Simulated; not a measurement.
Start from HgTe in the zinc blende structure (space group F-43m, No. 216; a = 6.573 Å). Axes: x, y, z lie along the cube axes.

The values are results of r2SCAN, no SOC, not measurements.

Strains are applied to the cell and any free atomic positions relax.

One change was made to it. Results:

```json
[
 {"quantity": "pressure (mean of the normal stresses, compression positive)", "base": "0.0 GPa", "after": "1.1 GPa"},
 {"quantity": "energy relative to the base (free energy F)", "base": "0 meV/atom", "after": "+3.6 meV/atom"},
 {"quantity": "shortest interatomic distance", "base": "284.6 pm", "after": "282.3 pm"}
]
```

### Question
Which of these changes matches the shifts?
(A) uniaxial strain ε_zz = −2.50 %
(B) uniaxial strain ε_zz = −1.00 %
(C) uniaxial strain ε_zz = −0.50 %

### Answer
A, uniaxial strain ε_zz = −2.50 %. For comparison, the energy relative to the base in the other runs: uniaxial strain ε_zz = −1.00 % gives +0.6 meV/atom; uniaxial strain ε_zz = −0.50 % gives +0.1 meV/atom.

Whether these cells are dynamically stable was not tested. All final runs are without spin polarisation.
